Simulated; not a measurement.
GaN (P6_3mc), PBEsol, rigid bands: Condition of this run: hydrostatic pressure 15 GPa (the target of the relaxation). band gap 2.32 eV, N_c = 2.28e18 cm⁻³ and N_v = 8.87e19 cm⁻³ at 300 K, conductivity masses along y (a = (3.11, 0.00, 0.00) Å; b = (-1.56, 2.69, 0.00) Å; c = (0.00, 0.00, 5.07) Å) of 0.220 mₑ (electrons) and 1.31 mₑ (holes). Take k_BT = 0.02585 eV.

**Question.** A film of it is 8 nm thick, with its normal along the direction named. Estimate the confinement energies in an infinite well.

**Answer.** ħ²π²/(2m t²) = 0.376 eV·nm²/(m/mₑ × t²) gives 26.7 meV for electrons and 4.49 meV for holes, so the gap would widen to about 2.35 eV. Finite barriers and nonparabolic bands lower this, and with several valleys or bands the heaviest mass along the normal sets the lowest level, not this average.

**Question.** What thermal injection velocity √(2k_BT/πm) limits a ballistic channel along the direction named?

**Answer.** 1.15e7 cm/s for electrons and 4.70e6 cm/s for holes, a ratio of √(m_h/m_e) = 2.44, for dilute carriers.

**Question.** Find the intrinsic carrier density and the intrinsic Fermi level.

**Answer.** n_i = √(N_c N_v) exp(−E_g/2k_BT) = 1.42e19 × exp(−44.87) = 4.6e-1 cm⁻³. The level lies (k_BT/2) ln(N_v/N_c) = 47 meV from mid-gap (positive towards the conduction band). Each 0.1 eV added to the gap lowers n_i by a factor of 6.9.

Rigid, parabolic bands with the computed gap; masses take one relaxation time for all states. Spin-orbit coupling is left out; where it splits the top of the valence band, N_v and the p-type Seebeck coefficient come out somewhat high without it.
